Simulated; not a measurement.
# AlN (Fm-3m, No. 225, 2 atoms in the cell; start mp-1330; high-pressure phase)

The numbers are results of PBEsol (PAW), not measurements.

Numerical settings: plane-wave cutoff 520 eV, 14×14×14 k mesh, scalar-relativistic PAW data made under PBE.

Cell (relaxed at this level):

```
CELL_PARAMETERS angstrom
      0.00000     2.02265     2.02265
      2.02265     0.00000     2.02265
      2.02265     2.02265     0.00000
ATOMIC_POSITIONS crystal
  Al 0.50000 0.50000 0.50000
  N  0.00000 0.00000 0.00000
```

```json
{
  "Voigt–Reuss–Hill bulk modulus": "263 GPa",
  "Voigt–Reuss–Hill shear modulus (Hill average)": "228 GPa",
  "young_modulus": "530 GPa",
  "poisson_ratio": "0.164"
}
```

Note: the relaxation could not lower the start's symmetry, so the cell can be a saddle point above a distorted one.

Elastic constants are with the ions relaxed.

Computed values are for the static lattice.

A start named mp-… is a Materials Project structure, which need not be a measured phase.

The program is a code for electronic structure.
